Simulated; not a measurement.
Base system: TiC in the rock salt structure (space group Fm-3m, No. 225; a = 4.293 Å; relaxed with 0.1 eV smearing). Axes: x, y, z lie along the cube axes.

The values are results of PBEsol, no spin-orbit coupling, not measurements.

One change was made to it. Results:

The shortest interatomic distance hardly moves (from 2.147 Å to 2.145 Å); the energy hardly moves; the mean in-plane stress (compression positive) amounts to -1.3 GPa; the space group goes from Fm-3m (No. 225) to I4/mmm (No. 139).

Question: Which change produced these results?
A) uniaxial strain ε_zz = −1.73 %
B) biaxial strain +0.21 %, plane normal [001], out-of-plane cell length relaxed
C) isotropic strain −5.76 %

Answer: B, biaxial strain +0.21 %, plane normal [001]. For comparison, the space group in the other runs: uniaxial strain ε_zz = −1.73 % gives I4/mmm (No. 139); isotropic strain −5.76 % gives Fm-3m (No. 225).

Relaxations keep the symmetry of their start, so a distortion to a lower symmetry or another phase is not found. The cell may lie outside the range where this phase exists. Run without spin polarisation: TiC.
